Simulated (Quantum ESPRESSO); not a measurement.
**Short convergence ladders for Os (P-3m1, 2 atoms in the cell)**

```
Os
1.0
    1.35817    -2.35243     0.00000
    1.35817     2.35243     0.00000
    0.00000     0.00000     4.29840
Os
2
Direct
  0.33333   0.66667   0.26163
  0.66667   0.33333   0.75000
```

Base method: PBE, GBRV 1.5 ultrasoft (PBE) pseudopotentials (plane waves; Quantum ESPRESSO 7.5).

Base settings: ecutwfc = 40 Ry; ecutrho = 320 Ry; occupations = smearing; smearing = fermi-dirac; degauss = 0.0073499 Ry; potentials = {Os: os_pbe_v1.2.uspp.F.UPF}; K_POINTS = automatic 10 10 6 0 0 0; conv_thr = 1e-10 Ry.

The count of work is k-points × plane waves × bands × iterations; it is no time. Core times come from one kind of shared machine, to one figure; runs under 30 s give none.

**The k-point mesh**

The second cell is the first with its lattice scaled by 0.98.

Only quantities that move along the ladder and can be compared are tabulated.

| K_POINTS | free energy less the last step's (meV/atom) | energy of the compressed cell less the first (meV/atom) | pressure (GPa) | largest difference of a force vector from the last step's (eV/Å) | count of work / last | core time / last (rough) |
|---|---|---|---|---|---|---|
| automatic 2 2 2 0 0 0 | 1173.36 | 234.13 | 29.22 | 0.593 | 0.013 | – |
| automatic 4 4 2 0 0 0 | -135.21 | 146.01 | 13.70 | 0.048 | 0.027 | – |
| automatic 5 5 3 0 0 0 | 52.67 | 173.14 | 18.45 | 0.057 | 0.040 | – |
| automatic 7 7 4 0 0 0 | 28.61 | 171.98 | 18.20 | 0.169 | 0.094 | – |
| automatic 9 9 5 0 0 0 | -11.99 | 165.19 | 17.02 | 0.035 | 0.17 | 0.4 |
| automatic 10 10 6 0 0 0 | 8.37 | 167.90 | 17.50 | 0.077 | 0.24 | 0.4 |
| automatic 18 18 10 0 0 0 | 0.00 | 167.11 | 17.36 | 0.000 | 1.0 | 1 |

Coarsest K_POINTS that holds the free energy within 5 meV/atom: not settled: the last two steps still differ by 8.4 meV/atom, over half the tolerance, so the ladder does not show it.

Coarsest K_POINTS that holds the energy of the compressed cell less the first within 1 meV/atom: not settled: the last two steps still differ by 0.79 meV/atom, over half the tolerance, so the ladder does not show it.

Coarsest K_POINTS that holds the forces within 0.02 eV/Å: not settled: the last two steps still differ by 0.077 eV/Å, over half the tolerance, so the ladder does not show it.

**The k-point mesh at a smearing width of 0.05 eV**

In this ladder: degauss = 0.0036749 Ry.

Only quantities that move along the ladder and can be compared are tabulated.

```tsv
K_POINTS	free energy less the last step's (meV/atom)	pressure (GPa)	largest difference of a force vector from the last step's (eV/Å)	count of work / last	core time / last (rough)
automatic 5 5 3 0 0 0	59.10	18.21	0.013	0.012	–
automatic 7 7 4 0 0 0	34.71	18.02	0.201	0.027	–
automatic 10 10 6 0 0 0	10.11	17.34	0.075	0.070	0.10
automatic 15 15 9 0 0 0	-1.13	17.17	0.043	0.20	0.2
automatic 18 18 10 0 0 0	2.01	17.25	0.024	0.29	0.2
automatic 27 27 15 0 0 0	0.00	17.19	0.000	1.0	1
```

Coarsest K_POINTS that holds the free energy within 5 meV/atom of the last step, with all finer ones: automatic 15 15 9 0 0 0, at 0.20 of the last step's count of work and about 0.2 of the last step's time; the step before is off by 10 meV/atom.

Coarsest K_POINTS that holds the forces within 0.02 eV/Å: not settled: the last two steps still differ by 0.024 eV/Å, over half the tolerance, so the ladder does not show it.

Coarsest K_POINTS that holds the pressure within 0.5 GPa of the last step, with all finer ones: automatic 10 10 6 0 0 0, at 0.070 of the last step's count of work and about 0.10 of the last step's time; the step before is off by 0.83 GPa.

**The mesh under tetrahedron occupations**

In this ladder: occupations = tetrahedra_opt; smearing = default; degauss = default.

Only quantities that move along the ladder and can be compared are tabulated.

```csv
K_POINTS,free energy less the last step's (meV/atom),pressure (GPa),largest difference of a force vector from the last step's (eV/Å),count of work / last,core time / last (rough)
automatic 6 6 3 0 0 0,142.17,19.61,0.098,0.021,–
automatic 7 7 4 0 0 0,57.87,18.29,0.092,0.035,–
automatic 9 9 5 0 0 0,24.48,17.55,0.030,0.061,0.09
automatic 14 14 8 0 0 0,4.67,17.27,0.005,0.21,0.2
automatic 21 21 12 0 0 0,0.66,17.19,0.001,0.58,0.5
automatic 26 26 14 0 0 0,0.00,17.17,0.000,1.0,1
```

Coarsest K_POINTS that holds the pressure within 0.1 GPa of the last step, with all finer ones: automatic 14 14 8 0 0 0, at 0.21 of the last step's count of work and about 0.2 of the last step's time; the step before is off by 0.37 GPa.

Coarsest K_POINTS that holds the forces within 0.005 eV/Å of the last step, with all finer ones: automatic 21 21 12 0 0 0; the step before is off by slightly more than 0.005 eV/Å, so it only just misses.

Coarsest K_POINTS that holds the free energy within 2 meV/atom of the last step, with all finer ones: automatic 21 21 12 0 0 0; the step before is off by 4.7 meV/atom.

On the base run: the starting cell has typed, rounded lattice constants, without a prior relaxation at this level. Its lattice was rescaled by up to half a per cent. One atom was moved a little off its site on purpose. Spin polarisation is off. In the base run, with a pressure of about 18 GPa the cell is away from its equilibrium volume at this level.
